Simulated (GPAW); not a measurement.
Troubleshooting GPAW: a failed run on SiP2 (Pa-3, 12 atoms in the cell). The aim is a self-consistent single point with DFT PBEsol, plane waves, GPAW PAW datasets PBEsol (made by gpaw-setup).

Cell that was meant: a = 5.6910 Å, b = 5.6910 Å, c = 5.6910 Å, α = 90.00°, β = 90.00°, γ = 90.00°.

Part of the input:

```python
            nbands=-20,
            convergence={'density': 1e-05},
            symmetry={'symmorphic': False, 'tolerance': 0.0005},
            maxiter=8,
            txt='-')

atoms.calc = calc
```

Output, abridged:

```
     iter     time        total  log10-change:
                         energy   eigst   dens
iter:   1 --:--:--   -71.536666
iter:   2 --:--:--   -71.627609   -1.70  -0.97
iter:   3 --:--:--   -71.322431   -2.16  -0.98
iter:   4 --:--:--   -71.342716   -3.05  -1.54
iter:   5 --:--:--   -71.314691   -2.94  -1.78
iter:   6 --:--:--   -71.313143   -3.96  -2.28
iter:   7 --:--:--   -71.310996c  -4.45  -2.24
iter:   8 --:--:--   -71.309401c  -4.47  -2.60

Did not converge!

Here are some tips:

1) Make sure the geometry and spin-state is physically sound.
2) Use less aggressive density mixing.
3) Solve the eigenvalue problem more accurately at each scf-step.
4) Use a smoother distribution function for the occupation numbers.
5) Try adding more empty states.
6) Use enough k-points.
7) Don't let your structure optimization algorithm take too large steps.
8) Solve the Poisson equation more accurately.
9) Better initial guess for the wave functions.

See details here:

    https://gpaw.readthedocs.io/documentation/convergence.html
Traceback (most recent call last):
   [... frames left out ...]
gpaw.KohnShamConvergenceError: Did not converge!  See text output for help.
```

### Question
What is wrong, and how is it fixed?

### Answer
The fault is an iteration limit that is too low. The loop is cut before its threshold is met, so whatever is printed at the end is not self-consistent. To fix it, raise the limit, or leave it to the default. The run ended unconverged after 8 iterations.

An input that runs soundly differs in these lines (not the only fix; some lines may just follow from the change or write a value another way):
```diff
-            maxiter=8,
+            maxiter=100,
```

With that input, the run converged in 24 iterations: free energy E − TS (from the program's reference atoms) -71.3503 eV; Fermi level (on the code's own zero) 8.78 eV; pressure 0.54 GPa; largest force (vector length) 0.048 eV/Å (DFT PBEsol, plane waves, GPAW PAW datasets PBEsol (made by gpaw-setup)).

On the sound input: the starting cell comes from a database of published, mostly measured structures (it also holds non-ambient and calculated ones), without a prior relaxation at this level. The run gives no clean gap (levels at the Fermi energy touch, overlap or are partly filled at this smearing), which alone does not show that the compound is a metal. Without a gap this mesh is coarse (it stands for a supercell whose shortest vector is 17 Å).
